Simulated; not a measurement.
Take CsPbBr3 in the cubic perovskite structure (space group Pm-3m, No. 221; a = 5.872 Å) as the base.

The change: cell and atoms relaxed at a pressure of 9 GPa.

Levels (PAW): PBEsol (420 eV, spin-orbit coupling left out); r2SCAN (500 eV, no SOC); HSE06 (420 eV, spin-orbit coupling left out).

At the geometry relaxed with PBEsol, these levels gave the following band gaps, in shuffled order: (a) 0.11 eV, (b) 0.61 eV, (c) 0.48 eV.

Q: Match each gap to its level.

A: (a) PBEsol; (b) HSE06; (c) r2SCAN.

Single points use the geometry relaxed with PBEsol. The hybrid gap comes from the SCF mesh plus the semilocal run's edge points and a few special points and is an upper bound. Spin-orbit coupling, missing from the scalar runs, can matter with Pb. Load acts through the strain it causes; cell and atoms are relaxed under it. Stability against distortions was not tested. Competing high-pressure phases were not computed. Many cubic perovskites are stable only at high temperature; tilts and polar distortions were not tested. This is not the structure that CsPbBr3 has at room temperature and ambient pressure. The zero or small gap of CsPbBr3 under pressure 9 GPa can change with the level of theory.
